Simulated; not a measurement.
The slab is Si(100) 2x1 dimer surface, one row of 4 dimers, 5 layers, bottom layer H-capped and fixed, every top atom capped by H; cell 7.7 x 15.3 Å; two neighbouring H replaced by OH; about 5 Å thick over the host's atoms, 24 atoms held; the lower dihydride is canted and the layers over it are shifted sideways by a few tenths of an Å, alike in all states. These are PBE-D3(BJ) (plane waves to 420 eV, PAW) values and carry that method's errors. Sampling: 2x1x1 k points. The slab states were run without spin polarisation. Results hold for this slab, coverage and mesh. All energies are electronic energies at 0 K, without vibrations. Each state was relaxed from one prepared geometry.

End state of this step: H2O attacks the fragment of SiHCl3 (twice exchanged) and HCl forms. Atoms near the product:

| atom | x (Å) | y (Å) | z (Å) |
|---|---|---|---|
| H(30) | 1.127 | 4.435 | 9.015 |
| O(64) | 1.509 | 8.352 | 9.200 |
| Si(a0) | 2.848 | 8.190 | 10.148 |
| Cl(a3) | -0.217 | 5.594 | 11.377 |
| H(a4) | 2.894 | 9.231 | 11.197 |
| O(c0) | 2.692 | 6.680 | 10.827 |
| H(c1) | 1.004 | 6.031 | 11.157 |
| H(c2) | 3.444 | 6.328 | 11.328 |

**Question.** What energy does it take to move HCl into the gas, one a cell, with the surface relaxed behind it, and what are its closest contacts before it leaves?

**Answer.** 0.35 eV. Its closest contacts to the rest of the cell: H(c1)...O(c0) 1.84 Å, H(c1)...H(c2) 2.46 Å, H(c1)...H(30) 2.67 Å.
